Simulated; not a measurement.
Start of a relaxation of a bare W wire along [111], 7 atoms a period:

```
CELL_PARAMETERS angstrom
     16.50000     0.00000     0.00000
      0.00000    15.50000     0.00000
      0.00000     0.00000     2.74530
ATOMIC_POSITIONS crystal
  W  0.34313 0.50000 0.33333
  W  0.42157 0.35539 0.66667
  W  0.42157 0.64461 0.66667
  W  0.50000 0.50000 0.00000
  W  0.57843 0.35539 0.33333
  W  0.57843 0.64461 0.33333
  W  0.65687 0.50000 0.66667
```

All values below come from PBE (plane waves to 420 eV, PAW). Mesh 1×1×22. No spin polarisation, so a magnetic state wasn't tested. It repeats along c; a and b span vacuum. An idealised model, cut from the bulk lattice. Values not marked SOC lack spin–orbit coupling. Fermi–Dirac width 0.05 eV. Atoms and the period are free.

Problem. What does it relax into, and how much energy is released?

Solution. The free energy falls by 1.006 eV a period.

```
CELL_PARAMETERS angstrom
     16.50000     0.00000     0.00000
      0.00000    15.50000     0.00000
      0.00000     0.00000     2.67893
ATOMIC_POSITIONS crystal
  W  0.34945 0.50000 0.36481
  W  0.42472 0.36120 0.63522
  W  0.42472 0.63880 0.63522
  W  0.50000 0.50000 0.00000
  W  0.57528 0.36120 0.36478
  W  0.57528 0.63880 0.36478
  W  0.65055 0.50000 0.63519
```
